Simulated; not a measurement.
## Hf3N4 (I-43d, No. 220)

These are r²SCAN (plane waves, PAW) values and carry that method's errors.

Run with plane-wave cutoff 600 eV, 8×8×8 k mesh, scalar-relativistic PAW data made under PBE.

Cell (relaxed at this level):

```cif
data_Hf6N8
_chemical_formula_sum 'Hf6 N8'
_space_group_name_H-M_alt 'P 1'
_space_group_IT_number 1
_cell_length_a 5.80917
_cell_length_b 5.80917
_cell_length_c 5.80917
_cell_angle_alpha 109.471
_cell_angle_beta 109.471
_cell_angle_gamma 109.471
loop_
_space_group_symop_operation_xyz
  'x, y, z'
loop_
_atom_site_label
_atom_site_type_symbol
_atom_site_fract_x
_atom_site_fract_y
_atom_site_fract_z
_atom_site_occupancy
Hf1 Hf 0.25000 0.62500 0.37500 1
Hf2 Hf 0.37500 0.25000 0.62500 1
Hf3 Hf 0.75000 0.87500 0.12500 1
Hf4 Hf 0.12500 0.75000 0.87500 1
Hf5 Hf 0.62500 0.37500 0.25000 1
Hf6 Hf 0.87500 0.12500 0.75000 1
N1 N 0.12961 0.12961 0.12961 1
N2 N 0.87039 0.50000 0.00000 1
N3 N 0.50000 0.00000 0.37039 1
N4 N 0.00000 0.87039 0.50000 1
N5 N 0.37039 0.50000 0.00000 1
N6 N 0.62961 0.62961 0.62961 1
N7 N 0.00000 0.37039 0.50000 1
N8 N 0.50000 0.00000 0.87039 1
```

| Quantity | Value |
|---|---|
| Voigt–Reuss–Hill bulk modulus | 216 GPa |
| Voigt–Reuss–Hill shear modulus (Hill average) | 117 GPa |
| Young modulus | 298 GPa |
| Poisson ratio | 0.270 |

Note: the relaxation could not lower the start's symmetry, so the cell can be a saddle point above a distorted one.

Elastic constants are with the ions relaxed.

Spin–orbit coupling is not included.

Computed values are for the static lattice.

It cost roughly 7 core-hours of CPU time.
